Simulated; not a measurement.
Phonon-limited resistivity of PtGe₂ (Pnnm) against temperature in μΩ·cm, PBEsol, DFPT electron-phonon coupling, linearised Boltzmann equation, harmonic crystal at a fixed cell. x, y and z are the axes of this cell:
```
PtGe2
1.0
    5.76873     0.00000     0.00000
    0.00000     6.21258     0.00000
    0.00000     0.00000     2.91987
Ge Pt
4 2
Direct
  0.83323   0.37137   0.00000
  0.16677   0.62863   0.00000
  0.33323   0.12863   0.50000
  0.66677   0.87137   0.50000
  0.00000   0.00000   0.00000
  0.50000   0.50000   0.50000
```

```json
[
 {"T": "50 K", "ρ (x)": "1.83", "ρ (y)": "1.24", "ρ (z)": "2.5"},
 {"T": "77 K", "ρ (x)": "4.4", "ρ (y)": "2.9", "ρ (z)": "6.0"},
 {"T": "100 K", "ρ (x)": "6.8", "ρ (y)": "?", "ρ (z)": "9.4"},
 {"T": "150 K", "ρ (x)": "12.1", "ρ (y)": "?", "ρ (z)": "16.8"},
 {"T": "200 K", "ρ (x)": "17.2", "ρ (y)": "11.1", "ρ (z)": "24"},
 {"T": "250 K", "ρ (x)": "22", "ρ (y)": "14.4", "ρ (z)": "31"},
 {"T": "273 K", "ρ (x)": "24", "ρ (y)": "15.8", "ρ (z)": "34"},
 {"T": "300 K", "ρ (x)": "27", "ρ (y)": "17.5", "ρ (z)": "38"},
 {"T": "350 K", "ρ (x)": "32", "ρ (y)": "21", "ρ (z)": "45"},
 {"T": "400 K", "ρ (x)": "37", "ρ (y)": "24", "ρ (z)": "51"},
 {"T": "500 K", "ρ (x)": "46", "ρ (y)": "30", "ρ (z)": "65"},
 {"T": "600 K", "ρ (x)": "56", "ρ (y)": "36", "ρ (z)": "78"}
]
```

Q: What belongs in the gaps?

A: 
- 100 K, ρ (y): 4.4
- 150 K, ρ (y): 7.8

A metal at this level (no band gap). Only scattering by harmonic phonons is included (no impurities, grain boundaries, electron-electron scattering or thermal expansion). Spin-orbit coupling is left out, which matters with elements this heavy. Halving the electron mesh (16x16x28) moves the resistivity by up to 7 %. Smearing 0.20 eV; phonons on a 3x3x5 q mesh, which this run doesn't test and which matters most at low temperature.

Formula and space group known from diffraction (Crystallography Open Database), not checked to be the room-temperature form: PtGe2 (Pnnm).
